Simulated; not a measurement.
The reference is Re in the hcp (Mg type) structure (space group P6_3/mmc, No. 194; a = 2.776 Å, c = 4.481 Å; relaxed with 0.1 eV smearing). Axes: x lies along a and z along c of the hexagonal cell.

Computed with PBE, PAW, 420 eV (scalar-relativistic without spin-orbit coupling).

Perturbation: a pure shear with ε_xz = ε_zx = 0.0143; the atoms relax in the strained cell.

### Question
Predict the stress tensor and what it implies for the stiffness.

### Answer
Stress of the strained cell less that of the base (GPa, compression positive):
```
    0.1     0.0    -4.6
    0.0     0.3     0.0
   -4.6     0.0     0.3
```

Then −Δσ/γ with γ = 2ε = 0.0286 gives secant stiffness values (nonlinear terms included at this strain): C55 ≈ 160 GPa.

As a check, the harmonic strain energy −½ V₀ Δσ:ε is 6.1 meV/atom; the computed energy rise is 6.1 meV/atom.

Whether these cells are dynamically stable was not tested. The final runs are not spin-polarised.
